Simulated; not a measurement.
This concerns the surface energy of the Ag(100) slab, the mean of its two faces. Reaction: 7 Ag (fcc) → cell A.

Cell A: a slab of Ag (fcc, Fm-3m) cut along (100), 7 atoms, square cell of 2.93 Å (8.6 Å²), symmetry P4/mmm, 12.4 Å thick under 16 Å of vacuum, in-plane vectors held at the crystal's; planes from bottom to top: Ag × 7; all atoms within 0.5 Å of the crystal's sites, so no reconstruction; spin state with PBE: run without spin, k-point mesh 16×16×1.
```
CELL_PARAMETERS angstrom
      2.93298     0.00000     0.00000
      0.00000     2.93298     0.00000
      0.00000     0.00000    28.44357
ATOMIC_POSITIONS crystal
  Ag 0.00000 0.00000 0.28247
  Ag 0.50000 0.50000 0.35398
  Ag 0.00000 0.00000 0.42704
  Ag 0.50000 0.50000 0.50000
  Ag 0.00000 0.00000 0.57296
  Ag 0.50000 0.50000 0.64602
  Ag 0.00000 0.00000 0.71753
```

Reference: Ag (fcc, Fm-3m), 1 atom in the cell, a perfect crystal on lattice vectors that match the other cells', k-point mesh 16×16×22 on the run's own vectors.

All numbers come from an electronic-structure code, plane waves with PAW, the program's default PAW set, cutoff 500 eV. The structures are at rest with PBE, within the held lattices; other levels are single points on them. Neutral cells; Fermi-Dirac smearing of at most 0.10 eV in the solids, energies taken to zero width. The lattices are those relaxed with PBE, so at other levels the solids can be strained. A dispersion term (D3(BJ), or D4 for r2SCAN) was computed beside these levels and is taken off wherever the name lacks it. No zero-point or thermal terms. The structures are the rest points that the relaxations reached, not proven lowest. No correction for cell size.

Task: Estimate the value that r2SCAN returns for this input.

Result: 1.02 J/m², for 7 Ag (fcc) → cell A.
